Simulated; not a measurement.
Amorphous cells of 8 compositions: the gap between the highest filled and lowest empty level at the zone centre, by PBE and by a single point of HSE06 on the same geometry (PBE, scalar-relativistic without spin-orbit coupling (plane waves to 420 eV, PAW); exact exchange cut at the cells' faces). The networks come from melt-quench runs on the CHGNet potential at compositions and starting densities chosen by hand, with anions pushed apart in the CHGNet dynamics, and DFT then relaxed them. The cells are small and were quenched far faster than real films, so single cells scatter. Defect or tail levels can set these gaps. The rows are the first to finish with both values and no moments.

| cell | PBE gap x (eV) | HSE06 gap y (eV) |
|---|---|---|
| A (In24O39W, 6.42 g/cm3) | 0.39 | 1.87 |
| B (Nb16O40Li2, 4.28 g/cm3) | 0.47 | withheld |
| C (In24O39Y2, 6.39 g/cm3) | 0.66 | 2.09 |
| D (In24O39Ga2, 6.40 g/cm3) | 0.70 | 2.14 |
| E (Nb16O41H2, 4.22 g/cm3) | 2.98 | 4.42 |
| F (Nb16O42Ti, 4.22 g/cm3) | 2.99 | 4.39 |
| G (Si23O48AlH, 2.21 g/cm3) | 4.83 | 6.63 |
| H (Si24O45F6, 2.21 g/cm3) | 5.17 | 7.01 |

### Question
Fit a straight line through the 7 full rows and predict the withheld value for B (Nb16O40Li2, 4.28 g/cm3).

### Answer
Means: x = 2.531, y = 4.079. Slope = Σ(Δx Δy) / Σ(Δx²) = 25.9 / 24.1 = 1.07; the r.m.s. residual is 0.106. Prediction: 4.079 + 1.07 × (0.47 − 2.531) = 1.86. The run gave 0.94, 0.92 below the line. B is the one cell that is not charge-balanced: with Nb⁵⁺, Li⁺ and O²⁻ it is one oxygen short, so two extra electrons fill a level of Nb d kind well above the oxygen valence levels. Its gap runs from that level to the next empty one, not from the valence levels as in a balanced oxide, so the line does not carry over to it.
